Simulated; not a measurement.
Consider Li$_{2}$O in the anti-fluorite structure (space group Fm-3m, No. 225).

```xyz
3
Lattice="0.0000 2.3131 2.3131 2.3131 0.0000 2.3131 2.3131 2.3131 0.0000" Properties=species:S:1:pos:R:3 pbc="T T T"
O      0.0000     0.0000     0.0000
Li     1.1565     1.1565     1.1565
Li     3.4696     3.4696     3.4696
```

Cartesian axes are those of the cell as printed.

Method: PBE, without spin-orbit coupling.

Base values:

The smallest direct gap is 5.23 eV and the shortest interatomic distance is 2.003 Å.

The change: compressive biaxial strain of 1.02 % in the plane normal to [001], as in epitaxy on a mismatched substrate; the out-of-plane cell vector and the atoms relax.

**Question.** How does this affect the in-plane stress, smallest direct gap, shortest interatomic distance and ratio −ε⊥/ε∥?

**Answer.** The mean in-plane stress (compression positive) comes out as +2.3 GPa; the smallest direct gap rises by 0.124 eV (5.23 eV → 5.36 eV); the shortest interatomic distance decreases by 0.012 Å (2.003 Å → 1.991 Å); the ratio −ε⊥/ε∥ amounts to 0.18.

No phonon test of stability was made.
